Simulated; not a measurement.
Consider ZrGeSe (space group P4/nmm, No. 129; a = 3.683 Å, c = 8.258 Å).

Method: PBEsol, PAW, 420 eV (scalar-relativistic without spin-orbit coupling).

One change was made to it. Results:

```json
[
 {"quantity": "density", "base": "7.20 g/cm³", "after": "9.19 g/cm³"},
 {"quantity": "shortest interatomic distance", "base": "2.604 Å", "after": "2.770 Å"},
 {"quantity": "c/a ratio", "base": "2.242", "after": "2.074"}
]
```

Task: Which change produced these results?
(A) Zr → Mo
(B) Se → Br
(C) Ge → Pb

Result: C, Ge → Pb. For comparison, the density in the other runs: Zr → Mo gives 7.69 g/cm³; Se → Br gives 6.33 g/cm³.

Whether these cells are dynamically stable was not tested. As relaxed here, ZrPbSe, MoGeSe and ZrGeBr are hypothetical phases, not in the database extracts checked. All final runs are without spin polarisation. ZrGeBr changed shape or symmetry markedly on relaxing and may have left the parent's structure type. ZrGeBr has a high density of states at the Fermi level and may be magnetic at this level.
